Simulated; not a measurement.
**PBE against PBEsol: SrO**

Consider SrO in the rock salt structure (space group Fm-3m, No. 225; a = 5.195 Å).

(Cell as relaxed with PBE.)

Levels (PAW): PBE (420 eV, no SOC); PBEsol (420 eV, no spin-orbit coupling).

Each level relaxes its own structure.

```csv
quantity,PBE,PBEsol
volume per atom,17.53 Å³,[?]
lattice parameter a,519.5 pm,[?]
band gap,3.33 eV,[?]
gap character,"indirect, Γ → X",[?]
electron mass,"1.2 mₑ along k, 0.41 mₑ across",[?]
```

Q: What does PBEsol give?

A: 
- volume per atom, PBEsol: 16.80 Å³
- lattice parameter a, PBEsol: 512.2 pm
- band gap, PBEsol: 3.20 eV
- gap character, PBEsol: indirect, Γ → X
- electron mass, PBEsol: 1.2 mₑ along k, 0.39 mₑ across

PBE's volume per atom lies 0.73 Å³ above PBEsol's (4.3 %); PBE's lattice parameter a lies 7.3 pm above PBEsol's (1.4 %); PBE's band gap lies 0.13 eV above PBEsol's; the two agree on the gap character. Neither level is exact; PBEsol is the comparison here, not a measurement.

Masses are band curvatures over ±0.01 Å⁻¹ around the edge. Along k means along the line from Γ to the band edge. No phonon test of stability was made.
